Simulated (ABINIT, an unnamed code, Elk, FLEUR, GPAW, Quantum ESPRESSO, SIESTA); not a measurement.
Code comparison for MnPd (P4/mmm, 2 atoms in the cell)

Self-consistent single point, at a second geometry (lattice scaled by 0.98). First geometry:

```
CELL_PARAMETERS angstrom
      3.00107     0.00000     0.00000
      0.00000     3.00107     0.00000
      0.00000     0.00000     3.34348
ATOMIC_POSITIONS crystal
  Mn 0.00000 0.00000 0.00000
  Pd 0.50000 0.50000 0.50000
```
Moments meant for the start (each program seeds them in its own way; μB, in the order of the atoms Mn Pd): 4.0 0.0.

Shared settings, as the unnamed code writes them: kpoints.mp_grid.grid = 9 9 8; scf.occupations.method = fermi_dirac; scf.occupations.width = 0.0073 Ry. Potentials and cutoffs stand in the table.

```csv
code,model,ΔF from the first geometry (meV/atom),pressure (GPa),size of the net moment (μB/atom),cutoff
GPAW,"LDA (Perdew-Wang 92), GPAW PAW datasets LDA (gpaw-data 1.0.1)",-40.8,-3.00,2.17,800 eV
unnamed code,"LDA (PW92), PAW files made with PBE",-42.9,-3.52,2.18,default
FLEUR,"LDA (Vosko-Wilk-Nusair), all-electron FLAPW (FLEUR), scalar-relativistic valence",-39.0,–,2.19,Kmax 4.2 1/bohr
Elk,"LDA (PW92), all-electron FP-LAPW, Elk's shipped species files, APW+lo basis with extra local orbitals",-51.1,–,2.18,rgkmax 7.5
SIESTA,"LDA PW92, numerical atomic orbitals TZP, PseudoDojo LDA standard norm-conserving potentials (rewritten from UPF to PSML)",-55.3,-5.60,2.20,grid 300 Ry
Quantum ESPRESSO,"LDA (PZ), GBRV 1.5 ultrasoft (LDA) pseudopotentials",-41.6,-3.35,2.19,50 Ry
ABINIT,"LDA (PW92), PAW (JTH v2.0 LDA PAW)",-40.9,-3.33,2.18,60 Ry
```

A dash marks a value that a program does not give, or that is left out as unsure.

All runs are ferromagnetic: with one Mn in the cell, no antiferromagnetic order of the Mn atoms is possible. Real MnPd is antiferromagnetic, so these values describe a ferromagnetic model state, not the ground state.

The spread over the programs that give each value: ΔF from the first geometry within 16.3 meV/atom; pressure within 2.60 GPa; size of the net moment within 0.03 μB/atom.

SIESTA uses small atom-centred bases, whose incompleteness enters pressures, forces and empty levels differently from a plane-wave cutoff. FLEUR and Elk treat all electrons, but the usual bases taken here (sphere radii, linearisation, local orbitals, empty states) were not tested for convergence, so the values are no reference for the others. Elk's ΔF stands apart from FLEUR's and the plane-wave programs', which may come from its basis and not from the LDA. The unnamed code's pressure is given at a fixed set of plane waves, as the other plane-wave codes print theirs; with its correction for the finite basis it is -3.40 GPa. The same LDA comes in different parametrisations, which differ slightly. In the pressure, SIESTA (by 2.26) lies more than 1 GPa from the median of the plane-wave programs.

The starting cell comes from a database of computed structures (which also holds hypothetical and non-ambient phases and stackings), without a prior relaxation at this level. For this run, on top of that: lattice scaled by 0.98.

Keys are those of the unnamed code.
